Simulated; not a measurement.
Step 2 of the relaxation of Li on the Cd site in zinc-blende CdTe, charge −1: positions (Å) and forces (eV/Å). Computed with PBE, PAW (plane waves to 420 eV). 2×2×2 shifted k-points, no spin polarisation. The relaxation began from host sites, with small random moves. Other starts of this defect can end lower.

```
64
Lattice="13.2400 0.0000 0.0000 0.0000 0.0000 -13.2400 0.0000 13.2400 0.0000" Properties=species:S:1:pos:R:3:forces:R:3 pbc="T T T"
Li     0.0150     0.0092     0.0081   -0.0759    0.0085    0.0193
Cd    -0.0567     3.2623    -3.2707    0.0385    0.0379   -0.0367
Cd     3.2694     3.2728     0.0488    0.0250    0.0486    0.0070
Cd     3.2675    -0.0539    -3.2653    0.0129   -0.0234    0.0038
Te     1.6520     4.9571    -1.6566   -0.0143   -0.0456    0.0041
Te     1.6643     1.6546    -4.9624   -0.0514   -0.0031    0.0820
Te     4.9535     1.6633    -1.6515   -0.0256   -0.0450   -0.0246
Te     4.9715     4.9629    -4.9676   -0.0413   -0.0066    0.0209
Cd    -0.0011     6.6210    -0.0011    0.0071    0.0240    0.0279
Cd     0.0568     9.9753    -3.2632   -0.0289   -0.0227   -0.0478
Cd     3.2640     9.9760    -0.0563    0.0740   -0.0631    0.0486
Cd     3.3041     6.6209    -3.3032    0.0254   -0.0195   -0.0089
Te     1.5715    11.6479    -1.5614    0.1066    0.0423   -0.1731
Te     1.6495     8.2717    -4.9666    0.0194    0.0601    0.0518
Te     4.9737     8.2671    -1.6454   -0.0840    0.0848   -0.0418
Te     4.9766    11.5914    -4.9876   -0.1043    0.0018    0.1536
Cd    -0.0015     0.0068    -6.6125   -0.0057   -0.0242   -0.0333
Cd     0.0500     3.2702    -9.9660   -0.0052   -0.0061    0.0033
Cd     3.3002     3.3067    -6.6255    0.0285    0.0277    0.0054
Cd     3.2621     0.0549    -9.9762    0.1041   -0.0870    0.0905
Te     1.6501     4.9794    -8.2732    0.0035   -0.0852   -0.0408
Te     1.6085     1.5787   -11.6431   -0.0811    0.1622   -0.0135
Te     4.9642     1.6529    -8.2727   -0.0231    0.0014   -0.0500
Te     4.9766     4.9799   -11.5915   -0.0832   -0.0935   -0.0027
Cd    -0.0002     6.6229    -6.6194   -0.0077    0.0169   -0.0095
Cd    -0.0608     9.9773    -9.9763    0.1149   -0.1245    0.1249
Cd     3.3001     9.9404    -6.6164   -0.0181   -0.0100   -0.0695
Cd     3.3035     6.6160    -9.9394    0.0094    0.0632   -0.0097
Te     1.6466    11.5912    -8.2925    0.0082   -0.0098    0.0308
Te     1.6581     8.2976   -11.5840   -0.0333   -0.0490   -0.0082
Te     4.9648     8.2812    -8.2806   -0.0127   -0.0203    0.0316
Te     4.9503    11.5813   -11.5839    0.0123    0.0394   -0.0221
Cd     6.6171     0.0056    -0.0038   -0.0055   -0.0219    0.0350
Cd     6.6235     3.3010    -3.3021   -0.0009    0.0085   -0.0160
Cd     9.9752     3.2608    -0.0599   -0.1143    0.1137    0.0991
Cd     9.9779     0.0568    -3.2561   -0.0737   -0.0930   -0.0803
Te     8.2787     4.9656    -1.6523    0.0323   -0.0241   -0.0108
Te     8.2828     1.6497    -4.9652    0.0033    0.0002    0.0465
Te    11.6245     1.6023    -1.5851    0.1727   -0.0559   -0.0493
Te    11.5891     4.9699    -4.9768    0.0199   -0.0562    0.0814
Cd     6.6267     6.6201    -0.0040    0.0246   -0.0051   -0.0019
Cd     6.6127     9.9428    -3.3047    0.0226   -0.0232   -0.0008
Cd     9.9774     9.9775     0.0566   -0.0759   -0.0770   -0.0485
Cd     9.9462     6.6182    -3.3046   -0.0174    0.0304    0.0082
Te     8.2821    11.5833    -1.6511    0.0354    0.0252    0.0026
Te     8.2743     8.2748    -4.9584    0.0190    0.0195   -0.0120
Te    11.5899     8.2946    -1.6573   -0.0162   -0.0203    0.0244
Te    11.5856    11.5824    -4.9548    0.0150    0.0390    0.0535
Cd     6.6226     0.0046    -6.6191    0.0248    0.0445   -0.0295
Cd     6.6167     3.3048    -9.9409    0.0225    0.0140    0.0306
Cd     9.9410     3.3010    -6.6154   -0.0341    0.0204   -0.0456
Cd     9.9767    -0.0604    -9.9813   -0.0523    0.0509    0.0359
Te     8.2816     4.9673    -8.2788   -0.0091   -0.0223    0.0051
Te     8.2846     1.6618   -11.5882    0.0341   -0.0549    0.0008
Te    11.5775     1.6533    -8.2841    0.0432   -0.0172   -0.0400
Te    11.5825     4.9472   -11.5890    0.0341    0.0017   -0.0111
Cd     6.6221     6.6195    -6.6192    0.0053    0.0202   -0.0290
Cd     6.6243     9.9406    -9.9334   -0.0251    0.0036   -0.0069
Cd     9.9387     9.9379    -6.6212   -0.0311   -0.0157    0.0190
Cd     9.9422     6.6230    -9.9426   -0.0167   -0.0142    0.0044
Te     8.2726    11.5954    -8.2714    0.0557   -0.0180   -0.0449
Te     8.2670     8.2734   -11.5894    0.0852    0.0505    0.0019
Te    11.5892     8.2738    -8.2721   -0.0011    0.0345   -0.0422
Te    11.6577    11.6224   -11.6351   -0.0706    0.1618   -0.0928
```

The cell's energy here lies 0.035 eV above the relaxed end, reached after 4 steps.
